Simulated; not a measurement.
Consider this model of amorphous In24O36. The frame is taken from the quench, at a set temperature of 300 K (mean kinetic temperature of the stretch 331 K), run with the CHGNet potential and a short-range wall. O atoms were pushed apart under 1.9 Å during the dynamics, to hinder bonds among them. The volume is set by the preparation, not predicted. It is a model cell: composition and starting density were chosen by hand, and all elements were melted together. Levels lie close to the Fermi energy in this frame, and no moments were tried. The stretch lasted under a few ps.

```xyz
60
Lattice="9.3404 0.0000 0.0000 0.0000 9.3404 0.0000 0.0000 0.0000 9.3404" Properties=species:S:1:pos:R:3 pbc="T T T"
In     0.6700     5.3263     5.4354
In     3.7493     5.9370     3.1568
In     5.2227     7.5817     8.1869
In     6.8160     7.5252     1.4621
In     7.1843     1.6352     8.7919
In     2.4949     3.4568     0.8654
In     0.5622     9.2692     0.5068
In     8.8252     3.3047     2.7470
In     5.4218     8.9928     5.0462
In     8.2720     4.9666     8.5852
In     3.9546     1.6880     7.9997
In     2.6868     2.5160     4.1384
In     3.8474     4.5682     6.6597
In     0.0055     0.0882     4.0460
In     0.7298     2.5534     6.8506
In     3.6149     0.1214     1.8158
In     6.7228     5.8563     4.7870
In     0.7420     6.7888     2.4995
In     1.8896     6.2705     8.7075
In     6.4062     1.2504     2.5604
In     5.8492     4.2810     1.2171
In     2.5915     8.1515     5.9042
In     7.0247     2.6589     5.6070
In     8.3188     8.2333     7.0007
O      6.8855     8.6208     3.3865
O      4.4094     1.0883     3.5976
O      0.9238     7.4517     4.6414
O      4.1820     3.8318     2.3274
O      5.3646     1.5801     0.7845
O      2.5692     6.1021     1.4645
O      2.9728     2.6121     6.3518
O      2.7157     4.9046     4.7170
O      8.5823     5.5332     3.4823
O      1.6546     0.8002     5.2211
O      8.3840     6.0780     6.5716
O      1.7261     8.8027     2.2527
O      1.0871     8.0431     7.9954
O      5.6549     4.3574     5.6789
O      9.3018     3.2477     4.9101
O      3.9992     3.8105     8.7612
O      1.4858     4.6640     7.1673
O      5.8284     5.9532     2.8013
O      8.6185     0.9606     2.1501
O      0.8193     4.7516     0.2957
O      6.8301     3.0602     3.4693
O      5.8779     1.8505     7.1529
O      8.8461     7.3945     1.0415
O      3.5209     6.5359     7.3434
O      6.2669     7.4182     6.1789
O      4.1444     9.0916     6.9280
O      2.5661     1.2185     0.2282
O      7.8932     0.5963     5.5337
O      4.7753     8.0725     0.9401
O      6.4096     5.9420     9.3090
O      8.1239     3.2951     7.5081
O      3.8445     7.7529     4.2955
O      9.1268     1.0260     8.0522
O      1.4717     2.9323     2.5584
O      7.1501     8.6691     8.7674
O      7.7337     3.5260     0.7688
```

Calculation: PBE, scalar-relativistic without spin-orbit coupling (plane waves to 420 eV, PAW). Sampling: the zone centre alone; Fermi-Dirac width 0.02 eV; no spin polarisation. One k-point is coarse where levels lie close to the Fermi energy, as here: forces can move by some tenths of an eV/Å on a denser mesh.

### Question
What static pressure (without the ions' kinetic part) does the frame have on this sampling and cutoff?

### Answer
0.81 GPa

### Question
Give the DFT forces beside those of the CHGNet potential, and the mean absolute difference of the components.

### Answer

```csv
atom,Fx,Fy,Fz,Fx CHGNet,Fy CHGNet,Fz CHGNet
In1,-0.84,0.36,-1.99,-0.56,0.28,-1.61
In2,0.75,-0.40,0.28,0.41,-0.32,0.31
In3,0.31,0.26,-0.31,0.12,0.26,-0.15
In4,-0.68,-0.13,0.71,-0.52,-0.02,0.65
In5,0.22,0.07,-0.45,0.15,0.18,-0.33
In6,0.78,0.54,0.11,0.57,0.60,-0.21
In7,-0.09,0.99,-0.88,-0.05,0.72,-0.82
In8,-0.75,0.67,0.01,-0.68,0.63,-0.09
In9,0.23,-0.18,-0.05,0.26,-0.09,-0.08
In10,0.05,1.27,0.03,0.28,1.02,0.04
In11,0.71,-0.58,-0.14,0.59,-0.29,-0.01
In12,1.03,-0.11,1.41,0.93,0.04,1.22
In13,-0.68,-0.30,0.01,-0.84,-0.27,0.10
In14,0.14,0.44,-0.33,0.10,0.39,-0.24
In15,0.25,-0.72,-0.35,0.36,-0.51,-0.22
In16,0.09,0.47,0.11,0.28,0.45,-0.02
In17,0.87,0.47,-0.52,0.75,0.30,-0.44
In18,0.93,-0.91,0.77,0.75,-0.84,0.66
In19,0.36,-0.27,-0.02,0.09,-0.49,0.23
In20,0.29,-0.37,0.15,0.18,-0.43,-0.03
In21,-1.28,-0.11,0.60,-1.14,-0.10,0.23
In22,-1.31,0.49,0.14,-1.10,0.26,0.16
In23,0.53,0.70,0.53,0.47,0.64,0.43
In24,-0.04,0.43,0.33,0.05,0.44,0.33
O25,-0.40,0.21,-0.41,-0.32,0.23,-0.23
O26,-0.09,0.23,0.15,-0.06,0.18,0.24
O27,-0.45,-0.24,0.33,-0.39,-0.17,0.11
O28,-1.31,0.03,-0.07,-1.20,-0.21,0.17
O29,0.91,0.16,-0.41,0.67,0.06,-0.25
O30,-0.70,0.46,0.27,-0.36,0.34,0.23
O31,-0.22,0.08,-0.23,-0.11,-0.08,-0.26
O32,0.04,-0.49,-0.42,0.01,-0.47,-0.43
O33,0.63,-0.46,0.13,0.67,-0.30,0.21
O34,-0.52,-0.13,-0.44,-0.58,-0.01,-0.47
O35,0.10,0.21,0.58,-0.07,0.29,0.44
O36,-1.22,-0.17,0.09,-1.25,-0.10,0.16
O37,-0.12,-0.15,-0.54,-0.15,-0.05,-0.53
O38,0.31,-0.10,0.00,0.43,-0.03,-0.03
O39,0.04,-0.09,0.84,-0.08,-0.26,0.59
O40,0.17,-0.02,-0.32,0.21,0.05,-0.14
O41,0.30,-0.27,0.86,0.30,-0.13,0.59
O42,0.67,0.20,0.06,0.60,0.15,0.03
O43,0.11,0.65,0.04,0.27,0.59,0.11
O44,-0.75,-0.30,0.19,-0.79,-0.16,0.33
O45,0.32,-0.41,0.37,0.23,-0.28,0.16
O46,-0.32,-0.45,0.14,-0.26,-0.44,0.11
O47,0.13,0.21,-0.54,0.21,0.27,-0.48
O48,0.09,0.14,0.43,0.23,0.19,0.24
O49,0.02,0.57,0.10,0.10,0.46,0.19
O50,0.34,0.74,0.43,0.31,0.56,0.40
O51,-0.23,0.48,0.02,-0.41,0.31,0.00
O52,-0.25,-0.52,0.07,-0.35,-0.63,-0.02
O53,0.44,-0.71,-0.66,0.49,-0.68,-0.72
O54,0.25,-0.19,-0.62,0.21,-0.18,-0.60
O55,-0.32,-0.82,-1.53,-0.22,-0.58,-1.30
O56,0.34,-0.44,-0.39,0.31,-0.22,-0.25
O57,0.69,-0.61,1.11,0.55,-0.60,1.08
O58,0.19,-0.32,-0.21,0.21,-0.37,-0.07
O59,-0.76,0.17,-0.42,-0.54,0.16,-0.47
O60,-0.30,-0.70,0.83,-0.33,-0.75,0.75
```
(forces in eV/Å)
Mean absolute difference 0.110 eV/Å against an r.m.s. DFT component of 0.54 eV/Å.
